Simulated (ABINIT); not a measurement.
# Converging the k-point mesh: BN (R3m, 2 atoms in the cell)

```
CELL_PARAMETERS angstrom
      0.00000     1.79846     1.79846
      1.79846     0.00000     1.79846
      1.79846     1.79846     0.00000
ATOMIC_POSITIONS crystal
  B  0.00803 0.00803 0.00803
  N  0.25000 0.25000 0.25000
```

Method of the run: PBE, norm-conserving pseudopotentials (PseudoDojo nc-sr-05 PBE standard) (plane waves; ABINIT).

Base settings: pseudos = [B.upf, N.upf]; ecut = 42 Ha; occopt = 3; tsmear = 0.02 eV; ngkpt = 8 8 8; nshiftk = 1; shiftk = 0 0 0; potentials = PseudoDojo nc-sr-05 PBE standard; nband = 9; kptopt = 1.

Only quantities that move along the ladder and can be compared are tabulated.

The count of work is k-points × plane waves × bands × iterations; it is no time. 

The starting cell has typed, rounded lattice constants, without a prior relaxation at this level. Its lattice was rescaled by up to half a per cent. One atom was moved a little off its site on purpose. In the base run, with a pressure of about 9 GPa the cell is away from its equilibrium volume at this level. In the base run, forces exceed 1 eV/Å. A gap is left out here, as mesh or smearing make it unsure.

Steps (ngkpt): 3 3 3; 4 4 4; 5 5 5; 6 6 6; 7 7 7; 8 8 8; 10 10 10; 12 12 12; 15 15 15; 18 18 18; 20 20 20; 25 25 25; 31 31 31.

Question: What is the coarsest ngkpt that holds the free energy within 5 meV/atom of the last step, with all finer ones?

Answer: 6 6 6, at 0.012 of the last step's count of work; the step before is off by 8.2 meV/atom.

Question: What is the coarsest ngkpt that holds the forces within 0.02 eV/Å of the last step, with all finer ones?

Answer: 4 4 4, at 0.0048 of the last step's count of work; the step before is off by 0.045 eV/Å.

Question: What is the coarsest ngkpt that holds the pressure within 0.2 GPa of the last step, with all finer ones?

Answer: 5 5 5, at 0.0069 of the last step's count of work; the step before is off by 0.66 GPa.

```csv
ngkpt,free energy less the last step's (meV/atom),pressure (GPa),largest difference of a force vector from the last step's (eV/Å),count of work / last
3 3 3,186.17,12.76,0.045,0.0022
4 4 4,36.96,10.06,0.013,0.0048
5 5 5,8.22,9.55,0.004,0.0069
6 6 6,1.96,9.43,0.001,0.012
7 7 7,0.50,9.40,0.000,0.016
8 8 8,0.13,9.40,0.000,0.021
10 10 10,0.01,9.40,0.000,0.042
12 12 12,0.00,9.39,0.000,0.069
15 15 15,0.00,9.39,0.000,0.13
18 18 18,0.00,9.40,0.000,0.21
20 20 20,0.00,9.39,0.000,0.29
25 25 25,0.00,9.39,0.000,0.54
31 31 31,0.00,9.39,0.000,1.0
```
